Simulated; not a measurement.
**S_N in zinc-blende BN**

These are PBE, PAW (plane waves to 420 eV) values and carry that method's errors. A 2×2×2 supercell of 64 sites was used; the energies come from a 2×2×2 shifted sampling of its zone. Site at the start: the N site. Energies of charged states are corrected for periodic images (point charge plus alignment at distant sites). Dielectric constants: PBE linear response of the host. Host gap at this level: 4.46 eV. These values are not converged in cell size to better than tenths of an eV. Levels are measured in PBE's own, too narrow, gap. Spin–orbit coupling is left out. Each state is the lowest found from its start.

```
charge         moment (μB)  largest move off a lattice site (Å)  image correction with alignment (eV)
------  ------------------  -----------------------------------  ------------------------------------
+1      not spin-polarised                                 0.22                                  0.66
0*                     1.0                                 0.24                                     –
−1*     not spin-polarised                                 0.26                                     –
```

* At this level the carrier isn't localised at the defect: at charge 0 electrons occupy the conduction band; at charge −1 electrons occupy the conduction band. Such a state is shallow or no state of the defect, and this cell gives it no level.

One start was run for each charge, so lower states from other sites or distortions aren't ruled out.

Flagged in the runs: a doubtful potential alignment, a strain field that reaches the edge of the cell.
